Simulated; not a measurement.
# A 2x2 cell of the 1x1 (111) surface of fcc Ni, ferromagnetic, relaxed from a rattled start

These are PBE (plane waves to 420 eV, PAW) values and carry that method's errors.

Slab: 16 atoms, 6.0 Å thick at the start (thin: gaps and levels are the slab's own); k 7x7x1, smearing 0.1 eV, dipole-corrected; 8 atoms held, the rest relaxed; no symmetry held; spin-polarised, no spin-orbit, no U.

| Quantity | Value |
|---|---|
| work function of the top face | 5.08 eV |
| energy released by relaxation | 0.43 eV |
| magnetic moment of the cell | 10.58 μB |
| energy gained against the symmetric clean supercell | 0.000 eV |
| cost | very roughly 22 core-minutes |
